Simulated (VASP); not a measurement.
# HgSe: energy against strain

HgSe (zinc blende, F-43m, 28.982 Å³/atom and stress up to 0.04 GPa in the relaxed cell, cube axes along x, y and z) under an equal strain ε along x and y, with z held. PBEsol in VASP (plane waves, PAW), 480 eV, 10×10×10 Γ-centred mesh, Methfessel-Paxton smearing 0.10 eV; ions are relaxed, or left where forces stay under 0.02 eV/Å, within the symmetry of each cell.

Here s stands for strain and y for E less E0.

| strain (%) | E less E0 (meV/atom) |
|---|---|
| -1.50 | 4.98 |
| -1.00 | 2.27 |
| -0.50 | 0.63 |
| 0.00 | 0.00 |
| 0.50 | 0.36 |
| 1.00 | 1.65 |
| 1.50 | 3.85 |
| 3.00 | ? |

Task: Fit y against s with a parabola, and predict the withheld value at s = 3.00.

Result: Least squares gives y = 0.002 - 0.3500·s + 1.9610·s². Residuals (row less fit): 0.041, -0.043, -0.037, -0.002, 0.043, 0.037, -0.039; standard error 0.049 (degrees of freedom: 4). Twice the quadratic coefficient over the volume, 2 × 1.9610 meV × 10⁴ × 0.1602 / 28.982 Å³, is the elastic constants 2(C11 + C12) = 217 ± 2 GPa (± standard error of the fit, which holds the terms cut off). At the withheld row, y = 0.002 - 0.3500 × 3.0 + 1.9610 × 3.0² = 16.601 meV/atom. The calculation gives 15.55 meV/atom, 1.051 meV/atom below the prediction (6.8 % of the range of y in the table). The row lies outside the fitted rows, so this is an extrapolation. From the scatter of the fitted rows alone, a prediction at this place has a standard error of 0.188 meV/atom, so the miss is 5.6 times that.

A polynomial of degree 3 through the 12 other runs of the series gives 15.52 there, so most of the miss is curvature that the fit leaves out. This level leaves no gap over 0.05 eV at strain -1.50, -1.00, -0.50, 0.00, 0.50, 1.00, 1.50 %. Spin-orbit coupling is left out, which can shift these values for the heavy elements here. Rows are the converged runs of the series near zero and its far end, less any whose ions stayed unrelaxed beside relaxed ones; series whose fitted rows scatter by over a few per cent of the range, as at a crossing or softening among them, aren't shown in this form. Most that stay on the fit to the last digits aren't either.
